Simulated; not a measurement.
The starting structures come from a database of crystals and need not be the phases stable at ambient conditions.

By PBEsol, the system below comes out a metal.

Without scattering a metal conducts by its projected Fermi surface.

Input:

```
CELL_PARAMETERS angstrom
      2.92092     0.00000     0.00000
      0.00000     8.05827     0.00000
      0.00000     0.00000     2.91841
ATOMIC_POSITIONS crystal
  Al 0.50000 0.50000 0.50000
  Cr 0.00000 0.29799 0.00000
  Cr 0.00000 0.70201 0.00000
  Cr 0.00000 0.00000 0.50000
  B  0.50000 0.89199 0.00000
  B  0.50000 0.10801 0.00000
  B  0.50000 0.77621 0.50000
  B  0.50000 0.22379 0.50000
```

Space group of this cell: Pmmm. The cell is taken as given; by PBEsol its mean pressure is -2.6 GPa.

The current flows along the normal of the first two printed cell vectors. No spin-orbit coupling; the value is a mean over 0.1 eV about the Fermi level.

Problem. State the ballistic conductance per area according to PBEsol.

Solution. 0.57 × 10¹⁵ S/m² for both spins.
